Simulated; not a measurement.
A structure of rock-salt TiN (1 1 1) on LiTaO3 (0 0 1) (film strained to the substrate, started from cuts of the bulks and a machine-learned relaxation) off equilibrium:

```
CELL_PARAMETERS angstrom
      5.19138     0.00000    -0.10350
      2.59569     4.49587     0.10518
     -2.96377    -0.85382    24.16877
ATOMIC_POSITIONS crystal
  Li 0.57033 0.81073 0.07080
  Li 0.96168 0.14121 0.15500
  Ta 0.23502 0.14488 0.56881
  Ta 0.24871 0.47547 0.08638
  O  0.22003 0.16794 0.02836
  O  0.50451 0.49198 0.02817
  O  0.89767 0.77542 0.02840
  O  0.56734 0.13404 0.12743
  O  0.93344 0.52574 0.12735
  O  0.32669 0.76717 0.12761
  Li 0.36192 0.47389 0.25300
  Li 0.75817 0.80749 0.34867
  Ta 0.64887 0.80743 0.18505
  Ta 0.04670 0.14042 0.28107
  O  0.96958 0.85779 0.22374
  O  0.33075 0.10215 0.22401
  O  0.72591 0.46262 0.22390
  O  0.36742 0.79645 0.32031
  O  0.72923 0.18997 0.32047
  O  0.12223 0.43485 0.32044
  Li 0.15271 0.14207 0.44320
  Li 0.54772 0.47804 0.53636
  Ta 0.44311 0.47482 0.37690
  Ta 0.83890 0.81002 0.47302
  O  0.76275 0.52501 0.41744
  O  0.12626 0.76791 0.41723
  O  0.51954 0.13118 0.41712
  O  0.16228 0.47006 0.51402
  O  0.52463 0.85571 0.51384
  O  0.91048 0.10695 0.51371
  N  0.57768 0.15078 0.61971
  N  0.95303 0.45402 0.61964
  N  0.27421 0.82958 0.61967
  N  0.33323 0.48869 0.72009
  N  0.67833 0.80315 0.72011
  N  0.99265 0.14388 0.72010
  N  0.06903 0.81278 0.82264
  N  0.40269 0.14567 0.82256
  N  0.73551 0.47923 0.82262
  N  0.80354 0.14623 0.92459
  N  0.13697 0.47961 0.92499
  N  0.47043 0.81290 0.92533
  Ti 0.96217 0.81150 0.66067
  Ti 0.30741 0.14497 0.67878
  Ti 0.63062 0.47846 0.66388
  Ti 0.70515 0.14518 0.77122
  Ti 0.03232 0.48216 0.77121
  Ti 0.36797 0.80932 0.77121
  Ti 0.43494 0.47979 0.87260
  Ti 0.76882 0.81230 0.87261
  Ti 0.10263 0.14630 0.87257
  Ti 0.16337 0.81679 0.97161
  Ti 0.50516 0.14641 0.97146
  Ti 0.83436 0.47621 0.97151
```

Calculation: PBE (plane waves to 420 eV, PAW). Spin–orbit coupling is left out; the runs are not spin-polarised. Its k-point mesh 6×6×1, Fermi–Dirac width 0.05 eV.

### Question
What forces act on the atoms (eV/Å, in the order given), and what is the pressure?

### Answer
```csv
atom,Fx,Fy,Fz
Li1,-0.002,-0.003,-0.028
Li2,0.001,0.005,-0.041
Ta3,-0.003,-0.016,0.251
Ta4,-0.013,0.044,-0.041
O5,-0.240,-0.183,-0.541
O6,0.257,-0.124,-0.532
O7,-0.066,0.319,-0.508
O8,-0.014,0.019,0.056
O9,0.039,0.005,0.060
O10,-0.019,-0.025,0.055
Li11,-0.011,0.006,-0.115
Li12,0.002,0.002,0.007
Ta13,-0.002,0.005,-0.039
Ta14,0.004,0.013,-0.231
O15,-0.073,-0.001,0.122
O16,0.045,-0.060,0.106
O17,0.017,0.075,0.115
O18,-0.029,0.084,-0.011
O19,0.074,-0.011,-0.017
O20,-0.062,-0.052,-0.022
Li21,0.009,-0.006,0.149
Li22,-0.003,-0.012,0.177
Ta23,0.004,-0.016,0.626
Ta24,0.032,-0.047,1.443
O25,-0.325,-0.128,-0.407
O26,0.282,-0.184,-0.413
O27,0.022,0.370,-0.383
O28,0.022,0.332,-0.457
O29,0.254,-0.178,-0.470
O30,-0.300,-0.127,-0.461
N31,0.500,-0.087,0.228
N32,-0.167,0.436,0.249
N33,-0.295,-0.393,0.233
N34,-0.105,-0.125,-0.034
N35,-0.085,0.132,-0.035
N36,0.190,-0.002,-0.033
N37,0.002,-0.022,-0.061
N38,-0.033,0.019,-0.263
N39,0.019,0.014,-0.101
N40,-0.073,0.020,-0.393
N41,0.034,-0.071,-0.015
N42,0.021,0.059,-0.236
Ti43,0.000,-0.006,0.165
Ti44,-0.023,0.027,-0.313
Ti45,0.010,-0.002,0.163
Ti46,0.220,-0.022,-0.444
Ti47,-0.089,0.234,-0.440
Ti48,-0.151,-0.166,-0.455
Ti49,0.155,-0.100,0.774
Ti50,0.014,0.120,0.770
Ti51,-0.104,-0.121,0.792
Ti52,-0.035,-0.111,0.354
Ti53,-0.032,0.079,0.281
Ti54,0.127,-0.018,0.365
```

Pressure: -0.95 GPa.
